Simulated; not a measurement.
# Point defect S vacancy in BeS (F-43m)

Method: PBE, PAW (plane waves to 420 eV). A supercell of 64 sites (2×2×2 repeats of a cell of 8 atoms) was used; the energies come from a 2×2×2 shifted sampling of its zone. Site at the start: the S site. Finite-size correction: monopole term and site-potential alignment. Dielectric constants: PBE linear response of the host. Host gap at this level: 3.15 eV. A cell of this size leaves errors of a few tenths of an eV. PBE underestimates the host's gap, which shifts levels and can delocalise carriers. Spin–orbit coupling is left out. Each state is the lowest found from its start.

Formation energies E_f are given with the Fermi level at the valence-band maximum. Chemical conditions: Be-rich (Δμ(S) = -2.15 eV; only phases computed here count, gases as isolated molecules at 0 K); S-rich (Δμ(S) = 0.00 eV; only phases computed here count, gases as isolated molecules at 0 K). Reference phases: S: S8 molecule in a box.

Charges with a result: +2, +1, 0, −1. Others weren't obtained, and one of them could lie lower, also by skipping a charge.

```tsv
charge	moment (μB)	largest move off a lattice site (Å)	image correction with alignment (eV)	E_f, Be-rich (eV)	E_f, S-rich (eV)
+2	not spin-polarised	0.53	0.49	-0.30	1.85
+1	1.0	0.23	0.00	1.24	3.39
0	not spin-polarised	0.12	0.00	2.80	4.95
−1*	1.0	0.54	–	–	–
```

* At this level the carrier isn't localised at the defect: at charge −1 electrons occupy the conduction band. Such a state is shallow or no state of the defect, and this cell gives it no level.

Transition levels above the valence-band maximum: ε(+2/+1) = 1.53 eV; ε(+1/0) = 1.56 eV. On the lower envelope of the bound states, inside the gap: (+2/+1) at 1.53 eV; (+1/0) at 1.56 eV.

All states together cost very roughly 90 core-minutes.
